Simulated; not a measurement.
The reference is TaN in the rock salt structure (space group Fm-3m, No. 225; a = 4.417 Å). Axes: x, y, z lie along the cube axes.

All numbers come from PBE, without spin-orbit coupling.

Base values:

- Pressure: 0.0 GPa
- Shortest interatomic distance: 220.9 pm
- Band gap: zero

Now apply this change: strain tensor (xx, yy, zz, yz, xz, xy) = (+0.64, +1.80, −0.83, +0.31, −0.43, +1.24) %, atoms relaxed at fixed cell.

Problem. What does the calculation give for the pressure after the change?

Solution. The pressure (mean of the normal stresses, compression positive) goes from zero to -4.6 GPa.

Problem. How does this affect the energy relative to the base?

Solution. The energy grows by 9.7 meV/atom.

Problem. Estimate the effect on the shortest interatomic distance.

Solution. The shortest interatomic distance falls by 1.83 pm, from 220.9 pm to 219.0 pm.

Problem. Predict the new band gap.

Solution. The band gap is still zero.

Without a gap, meshes like the base's 18×18×18 leave anisotropic stresses uncertain by several tenths of a GPa, and small strain energies with them. Whether these cells are dynamically stable was not tested. All final runs are without spin polarisation. This is not the structure that TaN has at room temperature and ambient pressure.
